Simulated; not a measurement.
The starting structures come from a database of crystals and need not be the phases stable at ambient conditions.

 Where the default PAW files enter, the runs use the earlier of the program's two default sets.

**Evanescent states of Li$_{2}$GeF$_{6}$ (P4_2/mnm, not sure to be the ambient phase, 18 atoms a cell, 10.0 Å³ an atom) along the normal of (001)**

Method: r2SCAN (plane waves, PAW).

The gap is the functional's own, uncorrected, and κ follows it; spin-orbit coupling is left out.

Energies count from the valence-band top; κ is the least over a 8×8 mesh across the current.

| E (eV) | κ (1/Å) | where |
|---|---|---|
| 0.16 | 0.399 | Γ |
| 0.48 | 0.498 | Γ |
| 0.80 | 0.530 | Γ |
| 1.12 | 0.554 | Γ |
| 1.44 | 0.573 | Γ |
| 1.76 | ? | Γ |
| 2.08 | ? | Γ |
| 2.40 | ? | Γ |
| 2.72 | ? | Γ |
| 3.04 | ? | Γ |
| 3.36 | ? | Γ |
| 3.68 | ? | Γ |
| 4.00 | ? | Γ |
| 4.32 | 0.573 | Γ |
| 4.64 | ? | Γ |
| 4.96 | ? | Γ |
| 5.28 | ? | Γ |
| 5.60 | 0.481 | Γ |
| 5.92 | 0.443 | Γ |
| 6.24 | 0.394 | Γ |
| 6.56 | 0.330 | Γ |
| 6.88 | 0.235 | Γ |

Q: What belongs in the gaps?

A: 
- 1.76, κ (1/Å): 0.587
- 2.08, κ (1/Å): 0.596
- 2.40, κ (1/Å): 0.602
- 2.72, κ (1/Å): 0.605
- 3.04, κ (1/Å): 0.605
- 3.36, κ (1/Å): 0.601
- 3.68, κ (1/Å): 0.595
- 4.00, κ (1/Å): 0.586
- 4.64, κ (1/Å): 0.557
- 4.96, κ (1/Å): 0.536
- 5.28, κ (1/Å): 0.511
